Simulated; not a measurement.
A series of runs on the (101) slab of BaTiO3 (cut from a parent of space group no. 99; 15 atoms in the cell)

```yaml
crystal:
  lattice:
    - [4.00474, 0.00000, 0.00000]
    - [0.00000, 5.74380, 0.00000]
    - [0.00000, 0.00000, 17.29730]
  atoms:
    - { symbol: Ba, position: [0.50000, 0.09457, 0.37730] }
    - { symbol: Ba, position: [0.50000, 0.60844, 0.54267] }
    - { symbol: Ba, position: [0.50000, 0.12231, 0.70805] }
    - { symbol: Ti, position: [0.00000, 0.60357, 0.38020] }
    - { symbol: Ti, position: [0.00000, 0.11744, 0.54557] }
    - { symbol: Ti, position: [0.00000, 0.63131, 0.71094] }
    - { symbol: O, position: [0.50000, 0.58516, 0.37427] }
    - { symbol: O, position: [0.00000, 0.82822, 0.29158] }
    - { symbol: O, position: [0.00000, 0.32039, 0.28906] }
    - { symbol: O, position: [0.50000, 0.09903, 0.53965] }
    - { symbol: O, position: [0.00000, 0.34209, 0.45696] }
    - { symbol: O, position: [0.00000, 0.83426, 0.45443] }
    - { symbol: O, position: [0.50000, 0.61290, 0.70502] }
    - { symbol: O, position: [0.00000, 0.85597, 0.62233] }
    - { symbol: O, position: [0.00000, 0.34813, 0.61981] }
```

Base run A: PBE, PAW files, self-consistent single point.

Its settings: basis.ecutwfc = 420 eV; kpoints.mp_grid.grid = 4 3 1; hamiltonian.xc = pbe; hamiltonian.pseudopotentials = {kind: paw} (the program's default PAW files); scf.occupations.method = cold; scf.occupations.width = 0.1 eV.

The starting cell comes from a database of computed structures (which also holds hypothetical and non-ambient phases and stackings), without a prior relaxation at this level. The slab is cut from that crystal, and its faces are unrelaxed. Its lattice was rescaled in the plane by a random factor within 2.5 % of one. Spin polarisation is off, so a magnetic state, if there is one, cannot be reached. The two faces of this cut differ, and no dipole correction was used. In the base run, forces exceed 1 eV/Å. Without a gap this mesh is coarse (it stands for a supercell whose shortest in-plane vector is 16 Å).

ΔF is the free energy per atom less that of run A. 

Run A gave: largest force (eV/Å) 4.380; iterations 28; rough core time (s) 30.

Runs:
- B: scf.algorithm: default → direct_min
- C: scf.eigensolver.kind: default (the program chose band_cg) → davidson
- D: basis.precision: default → f64
- E: scf.self_checks: default → high

Problem. Which runs reach the base run's state?

Solution. Runs B, C, D, E ended on the same solution as A (within 1 meV/atom).

```csv
run,ΔF (meV/atom),largest force (eV/Å),iterations
A,0.00,4.380,28
B,0.00,4.380,28
C,0.00,4.380,30
D,0.00,4.380,28
E,0.00,4.380,28
```

Keys are those of the program.
